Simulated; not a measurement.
Consider this model of molten Si₄₈O₄₈. The frame is taken from the liquid, at a set temperature of 3200 K (mean kinetic temperature of the stretch 2769 K), run with the CHGNet potential and a short-range wall. O atoms were pushed apart under 1.9 Å during the dynamics, to hinder bonds among them. The volume is set by the preparation, not predicted. It is a model cell: composition and starting density were chosen by hand, and all elements were melted together. Formal charges leave 96 electrons over. Levels lie close to the Fermi energy in this frame, and no moments were tried. The stretch lasted under a few ps.

```yaml
crystal:
  lattice:
    - [11.74819, 0.00000, 0.00000]
    - [0.00000, 11.74819, 0.00000]
    - [0.00000, 0.00000, 11.74819]
  atoms:
    - { symbol: Si, position: [0.55179, 0.69996, 0.51393] }
    - { symbol: Si, position: [0.66977, 0.65205, 0.29849] }
    - { symbol: Si, position: [0.57992, 0.52173, 0.00662] }
    - { symbol: Si, position: [0.78453, 0.35120, 0.28126] }
    - { symbol: Si, position: [0.54104, 0.26879, 0.85031] }
    - { symbol: Si, position: [0.20523, 0.22248, 0.05329] }
    - { symbol: Si, position: [0.59707, 0.14444, 0.67432] }
    - { symbol: Si, position: [0.42302, 0.49252, 0.30179] }
    - { symbol: Si, position: [0.69574, 0.76986, 0.13010] }
    - { symbol: Si, position: [0.34468, 0.73435, 0.86781] }
    - { symbol: Si, position: [0.55372, 0.82679, 0.80715] }
    - { symbol: Si, position: [0.76951, 0.15846, 0.19761] }
    - { symbol: Si, position: [0.42976, 0.12084, 0.64984] }
    - { symbol: Si, position: [0.26819, 0.12104, 0.80592] }
    - { symbol: Si, position: [0.13499, 0.32138, 0.79360] }
    - { symbol: Si, position: [0.32747, 0.79240, 0.52808] }
    - { symbol: Si, position: [0.59058, 0.55979, 0.61947] }
    - { symbol: Si, position: [0.11979, 0.52693, 0.90355] }
    - { symbol: Si, position: [0.92663, 0.49667, 0.12264] }
    - { symbol: Si, position: [0.35494, 0.61681, 0.65794] }
    - { symbol: Si, position: [0.07020, 0.04839, 0.16888] }
    - { symbol: Si, position: [0.75589, 0.05994, 0.47032] }
    - { symbol: Si, position: [0.33921, 0.28216, 0.60188] }
    - { symbol: Si, position: [0.10122, 0.68426, 0.01124] }
    - { symbol: Si, position: [0.32004, 0.47892, 0.08373] }
    - { symbol: Si, position: [0.47880, 0.00615, 0.99403] }
    - { symbol: Si, position: [0.92941, 0.07633, 0.01437] }
    - { symbol: Si, position: [0.04770, 0.73642, 0.82025] }
    - { symbol: Si, position: [0.69288, 0.89311, 0.66156] }
    - { symbol: Si, position: [0.91322, 0.84715, 0.47805] }
    - { symbol: Si, position: [0.62296, 0.36446, 0.40705] }
    - { symbol: Si, position: [0.17511, 0.21788, 0.47112] }
    - { symbol: Si, position: [0.99848, 0.15715, 0.63401] }
    - { symbol: Si, position: [0.63282, 0.05457, 0.20906] }
    - { symbol: Si, position: [0.20295, 0.61263, 0.42701] }
    - { symbol: Si, position: [0.56484, 0.27175, 0.09634] }
    - { symbol: Si, position: [0.85827, 0.86951, 0.20779] }
    - { symbol: Si, position: [0.49233, 0.70761, 0.19367] }
    - { symbol: Si, position: [0.10206, 0.96859, 0.80469] }
    - { symbol: Si, position: [0.07099, 0.25793, 0.19822] }
    - { symbol: Si, position: [0.73887, 0.40576, 0.72067] }
    - { symbol: Si, position: [0.92029, 0.59090, 0.35337] }
    - { symbol: Si, position: [0.52167, 0.95798, 0.43021] }
    - { symbol: Si, position: [0.93643, 0.58934, 0.60315] }
    - { symbol: Si, position: [0.24339, 0.79265, 0.17306] }
    - { symbol: Si, position: [0.27479, 0.99832, 0.37642] }
    - { symbol: Si, position: [0.22785, 0.05861, 0.01466] }
    - { symbol: Si, position: [0.57368, 0.44442, 0.81145] }
    - { symbol: O, position: [0.58278, 0.93308, 0.73178] }
    - { symbol: O, position: [0.37858, 0.79721, 0.14325] }
    - { symbol: O, position: [0.65566, 0.64206, 0.04799] }
    - { symbol: O, position: [0.53617, 0.04439, 0.33719] }
    - { symbol: O, position: [0.54171, 0.01952, 0.11015] }
    - { symbol: O, position: [0.26842, 0.56334, 0.57331] }
    - { symbol: O, position: [0.67095, 0.66129, 0.43702] }
    - { symbol: O, position: [0.60180, 0.77257, 0.61286] }
    - { symbol: O, position: [0.37272, 0.44897, 0.18679] }
    - { symbol: O, position: [0.98240, 0.51214, 0.46606] }
    - { symbol: O, position: [0.26645, 0.90550, 0.49686] }
    - { symbol: O, position: [0.45909, 0.04598, 0.52276] }
    - { symbol: O, position: [0.85048, 0.95061, 0.41621] }
    - { symbol: O, position: [0.94668, 0.28180, 0.26534] }
    - { symbol: O, position: [0.95467, 0.89677, 0.12386] }
    - { symbol: O, position: [0.04020, 0.40302, 0.12431] }
    - { symbol: O, position: [0.26449, 0.28312, 0.72079] }
    - { symbol: O, position: [0.98505, 0.55478, 0.24469] }
    - { symbol: O, position: [0.60218, 0.43038, 0.53524] }
    - { symbol: O, position: [0.81817, 0.50342, 0.64672] }
    - { symbol: O, position: [0.96467, 0.63320, 0.06680] }
    - { symbol: O, position: [0.43452, 0.74372, 0.44215] }
    - { symbol: O, position: [0.13719, 0.45504, 0.78853] }
    - { symbol: O, position: [0.49640, 0.61477, 0.28996] }
    - { symbol: O, position: [0.74424, 0.12423, 0.60009] }
    - { symbol: O, position: [0.16879, 0.24933, 0.32557] }
    - { symbol: O, position: [0.48062, 0.27016, 0.98730] }
    - { symbol: O, position: [0.90075, 0.78058, 0.31363] }
    - { symbol: O, position: [0.46950, 0.50555, 0.70172] }
    - { symbol: O, position: [0.03739, 0.18833, 0.48091] }
    - { symbol: O, position: [0.41237, 0.56685, 0.99881] }
    - { symbol: O, position: [0.89923, 0.68465, 0.50498] }
    - { symbol: O, position: [0.53861, 0.88689, 0.93044] }
    - { symbol: O, position: [0.11995, 0.25860, 0.93326] }
    - { symbol: O, position: [0.30738, 0.62531, 0.79781] }
    - { symbol: O, position: [0.74655, 0.95724, 0.22542] }
    - { symbol: O, position: [0.06797, 0.04826, 0.68391] }
    - { symbol: O, position: [0.78119, 0.56728, 0.29188] }
    - { symbol: O, position: [0.21720, 0.09188, 0.49596] }
    - { symbol: O, position: [0.99635, 0.62000, 0.71367] }
    - { symbol: O, position: [0.03348, 0.26963, 0.71821] }
    - { symbol: O, position: [0.35269, 0.02138, 0.71505] }
    - { symbol: O, position: [0.65654, 0.95329, 0.53873] }
    - { symbol: O, position: [0.23891, 0.32607, 0.52098] }
    - { symbol: O, position: [0.44211, 0.74621, 0.77775] }
    - { symbol: O, position: [0.98289, 0.84079, 0.77292] }
    - { symbol: O, position: [0.16969, 0.79818, 0.04820] }
    - { symbol: O, position: [0.58362, 0.41556, 0.11560] }
```

All values below come from PBE, scalar-relativistic without spin-orbit coupling (plane waves to 420 eV, PAW). Sampling: the zone centre alone; Fermi-Dirac width 0.1 eV; no spin polarisation. One k-point is coarse where levels lie close to the Fermi energy, as here: forces can move by some tenths of an eV/Å on a denser mesh.

### Question
What static pressure (without the ions' kinetic part) does the frame have on this sampling and cutoff?

### Answer
3.01 GPa

### Question
Give the forces on the atoms.

### Answer

```csv
atom,Fx,Fy,Fz
Si1,-0.95,0.50,-2.17
Si2,2.98,0.42,0.55
Si3,-1.01,1.31,0.82
Si4,2.86,-1.94,-1.54
Si5,-0.54,-3.13,-0.54
Si6,-1.12,6.34,0.50
Si7,7.57,2.51,1.90
Si8,-0.06,-1.72,6.20
Si9,-2.58,-2.55,-0.44
Si10,-3.00,0.98,3.84
Si11,0.43,-1.71,1.75
Si12,3.58,4.52,-0.77
Si13,-3.60,-4.15,-2.84
Si14,1.54,-2.50,-0.05
Si15,0.81,-3.91,1.62
Si16,-0.31,-3.49,0.47
Si17,-0.64,-5.38,1.52
Si18,-0.17,-0.49,1.72
Si19,2.50,-0.39,0.53
Si20,1.76,0.80,2.18
Si21,0.35,0.21,-1.44
Si22,0.00,-0.79,0.19
Si23,1.87,1.57,0.88
Si24,-2.12,-0.95,1.39
Si25,-6.74,3.66,-14.24
Si26,-1.55,-0.78,-3.17
Si27,0.38,-0.60,1.04
Si28,0.09,-2.59,-1.50
Si29,2.09,-2.69,-1.86
Si30,1.77,-2.00,0.14
Si31,-1.58,0.47,1.32
Si32,-4.31,-0.46,-6.89
Si33,-0.31,1.24,-2.65
Si34,-4.11,-2.99,3.02
Si35,2.04,-0.51,1.83
Si36,1.21,1.06,1.18
Si37,-1.81,-2.06,2.49
Si38,-0.65,5.95,-5.17
Si39,-1.22,-0.08,-0.98
Si40,-0.57,3.21,3.23
Si41,1.98,0.07,-1.50
Si42,-1.64,0.53,3.35
Si43,-0.63,-2.55,4.86
Si44,-3.69,-3.53,-4.77
Si45,-1.47,0.33,0.87
Si46,-0.81,0.59,3.31
Si47,1.16,-6.14,-1.01
Si48,-0.66,2.81,-0.08
O49,-1.50,4.11,0.12
O50,1.99,-1.32,0.79
O51,-0.49,-1.52,-0.48
O52,3.42,3.97,-7.44
O53,1.24,-0.46,2.17
O54,-2.32,-1.60,-2.78
O55,-2.36,1.41,-0.27
O56,1.32,1.70,1.75
O57,4.64,-3.68,8.32
O58,-0.68,0.96,0.76
O59,-0.38,0.96,-1.94
O60,-0.93,0.59,0.92
O61,-1.81,3.01,0.79
O62,-1.54,-0.39,0.39
O63,1.32,1.79,-1.83
O64,0.25,-0.95,-1.01
O65,-2.02,0.18,3.03
O66,1.05,-0.10,0.53
O67,0.77,0.42,-0.48
O68,1.36,0.69,-0.05
O69,1.69,0.50,-2.07
O70,0.39,0.37,0.16
O71,0.77,0.59,-0.97
O72,0.71,-1.50,0.90
O73,-0.86,0.83,0.77
O74,-0.21,-0.05,-0.63
O75,-0.54,-0.28,-1.22
O76,-0.04,-0.08,0.63
O77,0.04,1.03,-0.06
O78,-1.33,0.56,4.70
O79,1.98,-1.62,2.01
O80,-1.04,1.33,-0.81
O81,-0.71,0.61,1.65
O82,0.81,1.66,-2.84
O83,-3.09,-3.27,-2.28
O84,-0.42,-0.59,-0.10
O85,0.05,-1.06,1.30
O86,1.12,0.06,1.06
O87,2.64,-0.64,-1.55
O88,2.35,2.18,3.16
O89,-0.49,-0.53,-0.83
O90,-1.56,1.78,1.72
O91,0.48,1.29,-3.83
O92,-0.19,1.06,-0.53
O93,4.71,2.34,-1.89
O94,-0.23,2.89,-0.26
O95,0.08,0.44,1.13
O96,0.46,1.32,-1.72
```
(forces in eV/Å)
